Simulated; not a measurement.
A periodic model of amorphous In9Ga9Zn9O38Ti:

```
Ga9In9TiZn9O38
1.0
    9.08973     0.02052     0.06160
    0.02052     9.63837     0.11549
    0.06160     0.11549     9.51676
In Ga Zn O Ti
9 9 9 38 1
Cartesian
  3.46543   7.43728   8.85243
  1.94331   0.84129   0.76673
  7.79122   2.38893   8.52308
  6.36973   7.04432   0.55889
  1.82953   3.51067   6.56650
  1.88754   9.40258   6.69586
  0.91498   5.14581   3.31414
  4.30900   3.63520   9.28299
  6.99824   7.17277   3.85644
  7.26621   8.91891   7.01666
  7.77147   3.87853   5.52799
  6.34984   3.69284   1.90698
  1.01795   5.07110   9.41758
  4.89102   3.08942   6.08535
  2.99115   6.43278   5.18481
  1.29535   8.37134   3.35413
  4.75320   0.61469   8.34873
  0.43845   7.75614   8.98222
  7.89196   9.66336   1.81089
  4.48976   9.38160   2.05939
  8.99160   2.66993   2.01045
  3.56115   2.45500   3.36758
  8.96940   6.32678   6.57183
  6.53905   1.05986   4.02115
  4.26435   5.58274   2.24156
  4.57600   8.97091   5.18286
  0.78172   1.62869   4.10996
  9.09700   7.03442   3.47573
  6.73506   9.01834   5.23990
  3.43720   3.56560   5.06963
  3.65944   6.35709   6.99713
  2.53368   8.84791   2.08162
  4.55422   0.76443   3.71315
  6.40893   5.57931   2.35100
  8.72959   3.53211   7.09550
  1.82104   2.20401   2.47749
  6.63814   0.75999   7.85574
  9.06197   0.12599   3.29809
  1.75304   6.57849   0.35874
  4.14808   2.27992   7.54298
  2.34306   8.24771   4.97059
  6.39976   7.36474   7.72375
  1.31777   1.58013   5.92108
  6.46683   3.55322   9.57502
  4.59698   5.76626   0.25139
  9.00126   3.51094   4.18753
  7.14121   2.07994   2.44588
  1.83841   9.09335   8.77484
  8.84717   6.03730   8.48336
  4.85030   8.57997   0.14477
  3.99838   9.19984   7.06164
  9.00484   1.40451   0.42462
  6.27933   8.49435   2.40112
  9.05611   8.34065   7.05994
  0.12038   4.48724   1.46568
  4.46289   3.61257   2.04460
  6.44195   2.63274   5.23475
  4.97668   6.89662   4.89763
  2.80496   6.01732   3.34084
  2.20397   3.86563   8.65387
  3.96514   1.34656   0.43473
  1.38944   5.43117   5.62052
  7.35012   5.75473   5.50848
  5.64214   4.48056   7.10985
  8.04855   8.26496   0.46094
  5.55024   6.19200   6.61472
```

Methods: PBE, scalar-relativistic without spin-orbit coupling; r2SCAN, scalar-relativistic without spin-orbit coupling; HSE06, scalar-relativistic without spin-orbit coupling. Neutral PBE cell, which sets geometry, pressure and energy: sampling: a 2×2×2 Γ-centred mesh; Fermi-Dirac width 0.02 eV; no spin polarisation. Exact exchange is cut at the faces of this 9 Å cell, which leaves hybrid gaps a finite-size error.

It comes from a melt-quench run on a machine-learned potential (CHGNet), relaxed afterwards by DFT. O atoms were pushed apart under 1.9 Å during the dynamics, to hinder bonds among them. The hot cell started wider than the set density and was brought back towards it in steps. It is the lowest in DFT energy of 2 quenches. It is a model cell: composition and starting density were chosen by hand, and all elements were melted together. No dispersion term was used. The simulated quench is rapid and tends to freeze in more defects than a deposited or slowly cooled glass has. Values belong to this one cell and scatter from quench to quench. The volume was held where the preparation left it and the shape relaxed.

**Question.** Give the pressure and the spacing of the highest filled and lowest empty levels.

**Answer.** 
The pressure on a 2×2×2 Γ-centred mesh is 34.1 kbar. The largest force and stress component on that mesh (the relaxation ran on the zone centre alone) is 0.06 eV/Å and 3.5 GPa. The level gap on a 2×2×2 Γ-centred mesh (PBE) comes out as 0.91 eV and the level gap at the zone centre (PBE) is 0.94 eV. The level gap at the zone centre (r2SCAN) is 1.39 eV. The level gap at the zone centre (HSE06) comes out as 2.56 eV and the distance between the nearest levels spread over more than a fifth of the atoms or a third of the atoms of their main element (six at least) (PBE, zone centre) is 1.28 eV.

**Question.** At PBE and the zone centre, how localised are the states just below and above the Fermi level (participation number: the atoms over which a state spreads)?

**Answer.** The highest filled state is spread over 10.6 atoms' worth, largest on O33, with weights by element (charge in smoothed Voronoi cells) O 0.78, Zn 0.19, In 0.02. The lowest empty state is spread over 59.1 atoms' worth, largest on In3, with weights by element (charge in smoothed Voronoi cells) O 0.51, In 0.23, Zn 0.14.

At PBE the levels at the filled edge of the gap are localised (band-tail or defect states), and the nearest spread-out levels lie 1.3 eV apart at the zone centre.

Bonds are counted up to In-In 3.12 Å, In-Ga 2.90 Å, In-Zn 2.90 Å, In-O 2.88 Å, In-Ti 3.12 Å, Ga-Ga 2.68 Å, Ga-Zn 2.68 Å, Ga-O 2.26 Å, Ga-Ti 2.90 Å, Zn-Zn 2.68 Å, Zn-O 2.52 Å, Zn-Ti 2.90 Å, O-O 1.58 Å, O-Ti 2.49 Å, Ti-Ti 3.12 Å. Two cations that share two anions don't count as bonded, nor two that share one unless they lie closer than In-In 3.04 Å, In-Ga 2.82 Å, In-Zn 2.82 Å, In-Ti 3.04 Å, Ga-Ga 2.61 Å, Ga-Zn 2.61 Å, Ga-Ti 2.82 Å, Zn-Zn 2.61 Å, Zn-Ti 2.82 Å, Ti-Ti 3.04 Å.

Added carriers, by PBE, scalar-relativistic without spin-orbit coupling on the zone centre alone. Charged cells keep the cell fixed and stand in a uniform background, with no image correction, at a width of 0.01 eV; where the count is odd the moment is locked at 1 μB, unless the neutral cell bore moments. Each starts from the undistorted neutral geometry alone. PBE's self-interaction favours spread-out carriers, so it can miss traps that a hybrid finds.

**Question.** What happens at PBE when the cell takes an extra electron and the atoms relax?

**Answer.** Relaxation lowers the charged cell by 0.01 eV. The largest moves are O55 0.02 Å, O60 0.02 Å, Ga13 0.01 Å, O56 0.01 Å. The level that holds the added charge spreads over 59.1 atoms' worth, most on In3 (weight 0.04): a carrier spread over the cell. No bond crosses its cut-off with a change of over 0.15 Å (metal-metal contacts aside). Made neutral again at that geometry, the cell lies +0.01 eV from the neutral start.

**Question.** What happens at PBE when the cell takes a hole and the atoms relax?

**Answer.** Relaxation lowers the charged cell by 0.11 eV. The largest moves are O33 0.08 Å, In4 0.07 Å, O36 0.06 Å, O30 0.06 Å. The level that was emptied spreads over 13.1 atoms' worth, most on O33 (weight 0.15): a carrier spread over only part of the cell, on the border between localised and spread-out. No bond crosses its cut-off with a change of over 0.15 Å (metal-metal contacts aside). Made neutral again at that geometry, the cell lies +0.15 eV from the neutral start (a closed shell was imposed there, with levels 0.57 eV apart, so this is an upper bound).
